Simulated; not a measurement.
The reference is AlRu in the CsCl type structure (space group Pm-3m, No. 221; a = 3.0048 Å; relaxed with 0.1 eV smearing). Axes: x, y, z lie along the cube axes.

All numbers come from PBE (PAW, scalar-relativistic without spin-orbit coupling).

The change: biaxial strain −2.08 %, plane normal [111], relaxed out of plane (Cartesian); in-plane vectors clamped, the third vector and the atoms free.

Predict the new ratio −ε⊥/ε∥.

The ratio −ε⊥/ε∥ is 0.73.

No phonon test of stability was made. The final runs are not spin-polarised.
